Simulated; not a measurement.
Start from SiC in the wurtzite structure (space group P6_3mc, No. 186; a = 3.0759 Å, c = 5.0477 Å).

Perturbation: Te takes the place of C on all its sites, then cell and atoms are relaxed.

Levels (PAW): PBEsol (420 eV, without spin-orbit coupling); r2SCAN (500 eV, spin-orbit coupling left out).

The geometry is relaxed with PBEsol.

| Item | Value |
|---|---|
| PBEsol pressure | 0.0 GPa |

Task: Predict the pressure from r2SCAN.

Result: The pressure goes from zero to 1.4 GPa.

Single points use the geometry relaxed with PBEsol. Their cutoffs differ, which shifts pressures a little. No phonon test of stability was made. As relaxed here, SiTe is a hypothetical phase, not in the database extracts checked. The final runs are not spin-polarised. SiTe (to P6_3/mmc) changed shape or symmetry markedly on relaxing and may have left the parent's structure type.
